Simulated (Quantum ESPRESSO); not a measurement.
Worked example: self-consistent single point of Mg16Al12Sn (R3m, 29 atoms in the cell) in Quantum ESPRESSO

Method of the run: LDA (PZ), GBRV 1.5 ultrasoft (LDA) pseudopotentials (plane waves; Quantum ESPRESSO 7.5).

The input file:

```fortran
&control
   calculation = 'scf',
   prefix = 'Mg16Al12Sn',
   outdir = './out',
   pseudo_dir = './',
   verbosity = 'high',
   tprnfor = .true.,
   tstress = .true.,
/
&system
   ibrav = 0,
   nat = 29,
   ntyp = 3,
   ecutwfc = 40,
   ecutrho = 200,
   occupations = 'smearing',
   smearing = 'cold',
   degauss = 0.0099958,
/
&electrons
   conv_thr = 1.0d-10,
/
ATOMIC_SPECIES
Mg    24.3050  mg_lda_v1.4.uspp.F.UPF
Al    26.9815  al_lda_v1.uspp.F.UPF
Sn   118.7100  sn_lda_v1.4.uspp.F.UPF
ATOMIC_POSITIONS alat
Mg    0.3251647113   -0.1877339336    0.5523137309
Mg    0.0000000000    0.3754678672    0.5523137309
Mg   -0.3251647113   -0.1877339336    0.5523137309
Mg   -0.2546609303    0.1470285567    0.5033494279
Mg    0.0000000000   -0.2940571134    0.5033494279
Mg    0.2546609303    0.1470285567    0.5033494279
Mg    0.0000000000    0.0000000000    0.0021341102
Mg    0.5334924865   -0.3080120307    0.7831483077
Mg    0.0000000000    0.6160240614    0.7831483077
Mg   -0.5334924865   -0.3080120307    0.7831483077
Mg    0.2582934628   -0.4146604011    0.3063299775
Mg    0.2299597099    0.4310189009    0.3063299775
Mg   -0.4882531726   -0.0163584999    0.3063299775
Mg    0.4882531726   -0.0163584999    0.3063299775
Mg   -0.2582934628   -0.4146604011    0.3063299775
Mg   -0.2299597099    0.4310189009    0.3063299775
Al    0.1525663618   -0.0880842300    0.3008494222
Al    0.0000000000    0.1761684601    0.3008494222
Al   -0.1525663618   -0.0880842300    0.3008494222
Al   -0.5153461504    0.2975352387    0.3954115445
Al    0.0000000000   -0.5950704773    0.3954115445
Al    0.5153461504    0.2975352387    0.3954115445
Al    0.5119748338   -0.4697872731    0.4853848289
Al    0.1508602960    0.6782768487    0.4853848289
Al   -0.6628351298   -0.2084895756    0.4853848289
Al    0.6628351298   -0.2084895756    0.4853848289
Al   -0.5119748338   -0.4697872731    0.4853848289
Al   -0.1508602960    0.6782768487    0.4853848289
Sn    0.0000000000    0.0000000000    0.6674254308
K_POINTS automatic
3 3 3  0 0 0
CELL_PARAMETERS angstrom
   7.4700550591     4.3128382992     3.0562600000
  -7.4700550591     4.3128382992     3.0562600000
   0.0000000000    -8.6256765984     3.0562600000
```

The program printed (abridged):

```
     Message from routine setup:
     using ibrav=0 with symmetry is DISCOURAGED, use correct ibrav instead
     G-vector sticks info
     --------------------
     sticks:   dense  smooth     PW     G-vecs:    dense   smooth      PW
     Sum        4471    3585   1007               190351   136235   20155

     bravais-lattice index     =            0
     lattice parameter (alat)  =      17.2931  a.u.
     unit-cell volume          =    3986.8062 (a.u.)^3
     number of atoms/cell      =           29
     number of atomic types    =            3
     number of electrons       =       210.00
     number of Kohn-Sham states=          126
     kinetic-energy cutoff     =      40.0000  Ry
     charge density cutoff     =     200.0000  Ry
     scf convergence threshold =      1.0E-10
     mixing beta               =       0.7000
     number of iterations used =            8  plain     mixing
     Exchange-correlation=  SLA  PZ   NOGX NOGC
                           (   1   1   0   0   0   0   0)

     crystal axes: (cart. coord. in units of alat)
               a(1) = (   0.816299   0.471291   0.333977 )
               a(2) = (  -0.816299   0.471291   0.333977 )
               a(3) = (   0.000000  -0.942581   0.333977 )

     reciprocal axes: (cart. coord. in units 2 pi/alat)
               b(1) = (  0.612520  0.353639  0.998074 )
               b(2) = ( -0.612520  0.353639  0.998074 )
               b(3) = (  0.000000 -0.707278  0.998074 )

     ./mg_lda_v1.4.uspp.F.UPF
     Pseudo is Ultrasoft, Zval = 10.0
     Using radial grid of  821 points,  7 beta functions with:
     Q(r) pseudized with  8 coefficients,  rinner =    1.200   1.200   1.200
                                                       1.200   1.200

     ./al_lda_v1.uspp.F.UPF
     Pseudo is Ultrasoft + core correction, Zval =  3.0
     Using radial grid of  893 points,  3 beta functions with:
   [... lines left out ...]
   [... 18 lines left out ...]
        25        Al     tau(  25) = (  0.0047200  0.8167200  0.6319100  )
        26        Al     tau(  26) = (  0.8167200  0.0047200  0.6319100  )
        27        Al     tau(  27) = (  0.0047200  0.6319100  0.8167200  )
        28        Al     tau(  28) = (  0.6319100  0.8167200  0.0047200  )
        29        Sn     tau(  29) = (  0.6661400  0.6661400  0.6661400  )

     number of k points=     6  Marzari-Vanderbilt smearing, width (Ry)=  0.0100
                       cart. coord. in units 2pi/alat
        k(    1) = (   0.0000000   0.0000000   0.0000000), wk =   0.0740741
        k(    2) = (   0.0000000  -0.2357592   0.3326913), wk =   0.4444444
        k(    3) = (  -0.2041734  -0.1178796   0.6653827), wk =   0.4444444
        k(    4) = (  -0.2041734   0.3536388  -0.0000000), wk =   0.4444444
        k(    5) = (   0.0000000   0.0000000   0.9980740), wk =   0.1481481
        k(    6) = (   0.0000000   0.4715184   0.3326913), wk =   0.4444444

     Dense  grid:   190351 G-vectors     FFT dimensions: (  80,  80,  80)

     Smooth grid:   136235 G-vectors     FFT dimensions: (  72,  72,  72)

     Initial potential from superposition of free atoms

     starting charge     204.1704, renormalised to     210.0000
     Self-consistent Calculation

     iteration #  1     ecut=    40.00 Ry     beta= 0.70
     Davidson diagonalization with overlap

---- Real-time Memory Report at c_bands before calling an iterative solver
           750 MiB given to the printing process from OS
           446 MiB allocation reported by mallinfo(arena+hblkhd)
------------------
     ethr =  1.00E-02,  avg # of iterations =  5.8

     total energy              =   -2237.66438410 Ry
     estimated scf accuracy    <       4.63106663 Ry

     iteration #  2     ecut=    40.00 Ry     beta= 0.70
     Davidson diagonalization with overlap

---- Real-time Memory Report at c_bands before calling an iterative solver
          1133 MiB given to the printing process from OS
           484 MiB allocation reported by mallinfo(arena+hblkhd)
------------------
     ethr =  2.21E-03,  avg # of iterations =  3.0

     total energy              =   -2237.26802672 Ry
     estimated scf accuracy    <      10.37653712 Ry

     iteration #  3     ecut=    40.00 Ry     beta= 0.70
   [... lines left out ...]
------------------
     ethr =  2.21E-03,  avg # of iterations =  3.0

     total energy              =   -2239.35526562 Ry
     estimated scf accuracy    <       1.87227957 Ry

   [... 9 blocks of this kind left out ...]

     iteration # 13     ecut=    40.00 Ry     beta= 0.70
     Davidson diagonalization with overlap

---- Real-time Memory Report at c_bands before calling an iterative solver
          1160 MiB given to the printing process from OS
           517 MiB allocation reported by mallinfo(arena+hblkhd)
------------------
     ethr =  9.03E-13,  avg # of iterations =  3.8

     total energy              =   -2239.65584248 Ry
     estimated scf accuracy    <          1.2E-09 Ry

     iteration # 14     ecut=    40.00 Ry     beta= 0.70
     Davidson diagonalization with overlap

---- Real-time Memory Report at c_bands before calling an iterative solver
          1160 MiB given to the printing process from OS
           517 MiB allocation reported by mallinfo(arena+hblkhd)
------------------
     ethr =  5.89E-13,  avg # of iterations =  2.0
     End of self-consistent calculation

          k = 0.0000 0.0000 0.0000 ( 17057 PWs)   bands (ev):

   -69.2815 -69.1550 -69.1550 -69.1550 -69.0257 -69.0256 -69.0256 -69.0170
   -69.0170 -69.0169 -68.9930 -68.9930 -68.9922 -68.9922 -68.9922 -68.9922
   -36.7160 -36.7160 -36.7116 -36.5915 -36.5914 -36.5914 -36.5886 -36.5885
   -36.5885 -36.5875 -36.5875 -36.5874 -36.4692 -36.4692 -36.4679 -36.4642
   -36.4629 -36.4629 -36.4597 -36.4597 -36.4593 -36.4550 -36.4547 -36.4547
   -36.4530 -36.4530 -36.4515 -36.4515 -36.4514 -36.4491 -36.4330 -36.4330
   -36.4322 -36.4322 -36.4294 -36.4288 -36.4282 -36.4282 -36.4274 -36.4274
   -36.4261 -36.4260 -36.4258 -36.4258 -36.4253 -36.4253 -36.4210 -36.4205
   -15.0413 -15.0413 -15.0281 -15.0281 -15.0232  -3.0480  -1.4087  -0.9096
    -0.9096  -0.6803   0.1613   0.1613   0.5192   0.5192   0.6726   0.7530
     0.7530   0.7955   2.0849   2.7760   2.7760   2.9158   2.9158   3.1169
     4.4154   4.5198   4.5198   4.6583   4.9435   4.9435   5.0116   5.1299
     5.1473   5.1473   5.3541   5.3541   5.3639   5.4391   5.4415   5.4415
     5.6638   5.6638   5.9898   6.0642   6.0642   6.3680   6.7859   6.7859
     7.3592   7.3592   7.7960   7.8635   7.8635   7.9557   8.0215   8.0215
     8.3758   8.7404   8.7404   9.1640   9.7034   9.7041

     occupation numbers
     1.0000   1.0000   1.0000   1.0000   1.0000   1.0000   1.0000   1.0000
     1.0000   1.0000   1.0000   1.0000   1.0000   1.0000   1.0000   1.0000
     1.0000   1.0000   1.0000   1.0000   1.0000   1.0000   1.0000   1.0000
     1.0000   1.0000   1.0000   1.0000   1.0000   1.0000   1.0000   1.0000
     1.0000   1.0000   1.0000   1.0000   1.0000   1.0000   1.0000   1.0000
     1.0000   1.0000   1.0000   1.0000   1.0000   1.0000   1.0000   1.0000
     1.0000   1.0000   1.0000   1.0000   1.0000   1.0000   1.0000   1.0000
     1.0000   1.0000   1.0000   1.0000   1.0000   1.0000   1.0000   1.0000
     1.0000   1.0000   1.0000   1.0000   1.0000   1.0000   1.0000   1.0000
     1.0000   1.0000   1.0000   1.0000   1.0000   1.0000   1.0000   1.0000
     1.0000   1.0000   1.0000   1.0000   1.0000   1.0000   1.0000   1.0000
   [... lines left out ...]
     the Fermi energy is     6.3832 ev
!    total energy              =   -2239.65584248 Ry
   [... lines left out ...]

     convergence has been achieved in  14 iterations

     Forces acting on atoms (cartesian axes, Ry/au):

     atom    1 type  1   force =    -0.00118001    0.00068128    0.00030230
     atom    2 type  1   force =     0.00000000   -0.00136256    0.00030230
     atom    3 type  1   force =     0.00118001    0.00068128    0.00030230
     atom    4 type  1   force =     0.00106074   -0.00061242   -0.00045177
     atom    5 type  1   force =     0.00000000    0.00122483   -0.00045177
     atom    6 type  1   force =    -0.00106074   -0.00061242   -0.00045177
   [... 18 lines left out ...]
     atom   25 type  2   force =    -0.00040383   -0.00104610    0.00014478
     atom   26 type  2   force =     0.00040383   -0.00104610    0.00014478
     atom   27 type  2   force =    -0.00110786    0.00017332    0.00014478
     atom   28 type  2   force =     0.00070403    0.00087277    0.00014478
     atom   29 type  3   force =     0.00000000    0.00000000    0.00434966

     Total force =     0.007037     Total SCF correction =     0.000035

          total   stress  (Ry/bohr**3)                   (kbar)     P=      -28.64
  -0.00019679  -0.00000000  -0.00000000          -28.95       -0.00       -0.00
  -0.00000000  -0.00019679   0.00000000           -0.00      -28.95        0.00
  -0.00000000   0.00000000  -0.00019039           -0.00        0.00      -28.01

   JOB DONE.
```

The run converged in 14 iterations.

The starting cell comes from a database of computed structures (which also holds hypothetical and non-ambient phases and stackings), without a prior relaxation at this level.

Cost on one core of a shared machine: roughly 10 min.
